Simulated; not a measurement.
AlP (F-43m), PBEsol with spin-orbit coupling, rigid bands: Condition of this run: hydrostatic pressure -2 GPa (the target of the relaxation). band gap 1.48 eV, N_c = 1.74e19 cm⁻³ and N_v = 5.56e19 cm⁻³ at 300 K, conductivity masses of 0.339 mₑ (electrons) and 0.692 mₑ (holes). Take k_BT = 0.02585 eV.

### Question
Find the intrinsic carrier density and the intrinsic Fermi level.

### Answer
n_i = √(N_c N_v) exp(−E_g/2k_BT) = 3.11e19 × exp(−28.62) = 1.2e7 cm⁻³. The level lies (k_BT/2) ln(N_v/N_c) = 15 meV from mid-gap (positive towards the conduction band). Each 0.1 eV added to the gap lowers n_i by a factor of 6.9.

### Question
What thermal injection velocity √(2k_BT/πm) limits a ballistic channel?

### Answer
9.24e6 cm/s for electrons and 6.47e6 cm/s for holes, a ratio of √(m_h/m_e) = 1.43, for dilute carriers.

### Question
A film of it is 3 nm thick. Estimate the confinement energies in an infinite well.

### Answer
ħ²π²/(2m t²) = 0.376 eV·nm²/(m/mₑ × t²) gives 123 meV for electrons and 60.4 meV for holes, so the gap would widen to about 1.66 eV. Finite barriers and nonparabolic bands lower this, and with several valleys or bands the heaviest mass along the normal sets the lowest level, not this average.

Rigid, parabolic bands with the computed gap; masses take one relaxation time for all states.
